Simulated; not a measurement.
Start of a relaxation of beta tin (0 0 1) on zinc-blende InP (0 0 1) (film strained to the substrate, started from cuts of the bulks and a machine-learned relaxation; slabs In12P10 and Sn12, which can lie off the formulas), prepared with a machine-learned potential. The tin was cut as beta tin, but that preparation has already moved it out of the beta-tin arrangement, into layers of two atoms each, close to simple hexagonal tin:

```yaml
crystal:
  lattice:
    - [5.96000, 0.00000, 0.01403]
    - [0.00000, 5.96000, 0.00261]
    - [2.05600, 0.50950, 27.60641]
  atoms:
    - { symbol: In, position: [0.96305, 0.98852, 0.14085] }
    - { symbol: In, position: [0.45707, 0.48740, 0.14071] }
    - { symbol: In, position: [0.51482, 0.98267, 0.03784] }
    - { symbol: In, position: [0.96960, 0.51984, 0.02765] }
    - { symbol: In, position: [0.87820, 0.97007, 0.35635] }
    - { symbol: In, position: [0.37976, 0.47147, 0.35662] }
    - { symbol: In, position: [0.41933, 0.97983, 0.24836] }
    - { symbol: In, position: [0.91762, 0.48135, 0.24825] }
    - { symbol: In, position: [0.78248, 0.93708, 0.56609] }
    - { symbol: In, position: [0.32569, 0.47106, 0.57756] }
    - { symbol: In, position: [0.33422, 0.95978, 0.46412] }
    - { symbol: In, position: [0.84121, 0.45889, 0.46416] }
    - { symbol: P, position: [0.73679, 0.24967, 0.08630] }
    - { symbol: P, position: [0.21933, 0.73323, 0.08666] }
    - { symbol: P, position: [0.64903, 0.22647, 0.30236] }
    - { symbol: P, position: [0.14900, 0.72598, 0.30237] }
    - { symbol: P, position: [0.18867, 0.23517, 0.19474] }
    - { symbol: P, position: [0.68787, 0.73608, 0.19407] }
    - { symbol: P, position: [0.55849, 0.21499, 0.51808] }
    - { symbol: P, position: [0.07954, 0.69399, 0.51802] }
    - { symbol: P, position: [0.10942, 0.21551, 0.40998] }
    - { symbol: P, position: [0.60987, 0.71684, 0.41059] }
    - { symbol: Sn, position: [0.00800, 0.11534, 0.64422] }
    - { symbol: Sn, position: [0.43169, 0.10911, 0.70689] }
    - { symbol: Sn, position: [0.43796, 0.61090, 0.70458] }
    - { symbol: Sn, position: [0.92865, 0.60231, 0.65794] }
    - { symbol: Sn, position: [0.91099, 0.10376, 0.77268] }
    - { symbol: Sn, position: [0.38986, 0.09885, 0.82767] }
    - { symbol: Sn, position: [0.39017, 0.59823, 0.82881] }
    - { symbol: Sn, position: [0.90892, 0.60383, 0.77455] }
    - { symbol: Sn, position: [0.86577, 0.09067, 0.89718] }
    - { symbol: Sn, position: [0.30408, 0.08403, 0.95056] }
    - { symbol: Sn, position: [0.37021, 0.58098, 0.94873] }
    - { symbol: Sn, position: [0.86036, 0.59053, 0.90135] }
```

All values below come from PBE (plane waves to 420 eV, PAW). No spin–orbit coupling; the runs are not spin-polarised. Its k-point mesh 5×5×1, Fermi–Dirac width 0.05 eV.

Held fixed: cell quantities a, b, gamma; free forces relaxed under 0.04 eV/Å.

Problem. What does it relax into, and how much energy is released?

Solution. The energy falls by 1.735 eV, and the end has space group P1.

```yaml
crystal:
  lattice:
    - [5.95995, 0.00036, -0.02777]
    - [0.00011, 5.95916, 0.09997]
    - [1.86349, 0.96062, 27.14162]
  atoms:
    - { symbol: In, position: [0.99772, 0.02429, 0.13789] }
    - { symbol: In, position: [0.48482, 0.50505, 0.13796] }
    - { symbol: In, position: [0.59381, 0.96355, 0.03098] }
    - { symbol: In, position: [0.94892, 0.61939, 0.03142] }
    - { symbol: In, position: [0.92686, 0.96376, 0.35747] }
    - { symbol: In, position: [0.42572, 0.46134, 0.35781] }
    - { symbol: In, position: [0.46200, 0.98406, 0.24767] }
    - { symbol: In, position: [0.95548, 0.49340, 0.24788] }
    - { symbol: In, position: [0.85910, 0.90665, 0.57418] }
    - { symbol: In, position: [0.36542, 0.41498, 0.58431] }
    - { symbol: In, position: [0.39418, 0.93620, 0.46655] }
    - { symbol: In, position: [0.89354, 0.43584, 0.46851] }
    - { symbol: P, position: [0.75768, 0.27827, 0.08144] }
    - { symbol: P, position: [0.25709, 0.77754, 0.08425] }
    - { symbol: P, position: [0.69195, 0.22561, 0.30279] }
    - { symbol: P, position: [0.19306, 0.72574, 0.30316] }
    - { symbol: P, position: [0.22402, 0.25136, 0.19517] }
    - { symbol: P, position: [0.72566, 0.75213, 0.19125] }
    - { symbol: P, position: [0.61767, 0.17641, 0.52325] }
    - { symbol: P, position: [0.13726, 0.66972, 0.52304] }
    - { symbol: P, position: [0.15804, 0.20025, 0.41298] }
    - { symbol: P, position: [0.66229, 0.69851, 0.41266] }
    - { symbol: Sn, position: [0.99877, 0.17732, 0.65668] }
    - { symbol: Sn, position: [0.46817, 0.12402, 0.70472] }
    - { symbol: Sn, position: [0.19448, 0.62698, 0.70539] }
    - { symbol: Sn, position: [0.68709, 0.60440, 0.65897] }
    - { symbol: Sn, position: [0.92318, 0.10469, 0.77615] }
    - { symbol: Sn, position: [0.40737, 0.08967, 0.82242] }
    - { symbol: Sn, position: [0.22564, 0.59206, 0.82377] }
    - { symbol: Sn, position: [0.73370, 0.60305, 0.78197] }
    - { symbol: Sn, position: [0.88940, 0.06946, 0.89274] }
    - { symbol: Sn, position: [0.37548, 0.06173, 0.93747] }
    - { symbol: Sn, position: [0.21623, 0.55711, 0.93762] }
    - { symbol: Sn, position: [0.72592, 0.56987, 0.89638] }
```
